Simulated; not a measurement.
SnS: uniaxial strain ε_zz = +1.46 %

Take SnS in the GeS type structure (space group Pnma, No. 62; a = 11.155 Å, b = 4.000 Å, c = 4.261 Å) as the base. Axes: x, y, z lie along a, b, c of the conventional cell.

It is then changed as follows: uniaxial strain ε_zz = +1.46 %, all other strain components held at zero; the atoms relax in the strained cell.

Calculations: plane-wave PAW DFT at the PBE-D3(BJ) level (unnamed code 420 eV), spin-orbit coupling left out. Settings: 3×8×8 k-points, 0.05 eV Fermi–Dirac smearing.

The volume per atom grows by 0.347 Å³ (23.77 Å³ → 24.11 Å³) and the space group remains Pnma (No. 62). The shortest interatomic distance increases by 0.0058 Å (2.642 Å → 2.647 Å) and the energy goes up by 0.6 meV/atom. The pressure (mean of the normal stresses, compression positive) goes from zero to -0.46 GPa and the band gap increases by 0.06 eV to 0.76 eV. The gap character stays indirect, Γ–Z (83 % along) → Y–Γ (33 % along) and the smallest direct gap increases by 0.05 eV, from 0.85 eV to 0.90 eV. The width of the top valence band decreases by 0.12 eV, from 1.79 eV to 1.67 eV and the electron mass goes from 2.8 mₑ along a, 0.13 mₑ along b, 0.21 mₑ along c (off the special points) to 1.2 mₑ along x, 0.14 mₑ along y, 0.22 mₑ along z (off the special points). The largest internal atomic displacement is 0.032 Å and the stress (xx, yy, zz, yz, xz, xy; compression positive) amounts to (-0.30, -0.50, -0.59, 0.00, 0.00, 0.00) GPa.

Final structure:

```xyz
8
Lattice="11.1550 0.0000 0.0000 0.0000 3.9998 0.0000 0.0000 0.0000 4.3237" Properties=species:S:1:pos:R:3 pbc="T T T"
Sn     6.8972     2.9998     2.6775
Sn     9.8352     0.9999     0.5157
Sn     4.2578     0.9999     1.6461
Sn     1.3197     2.9998     3.8080
S      3.9355     2.9998     4.2163
S      1.6420     0.9999     2.0545
S      7.2195     0.9999     0.1074
S      9.5130     2.9998     2.2692
```

Effective masses come from finite differences of ±0.01 Å⁻¹. Whether these cells are dynamically stable was not tested.
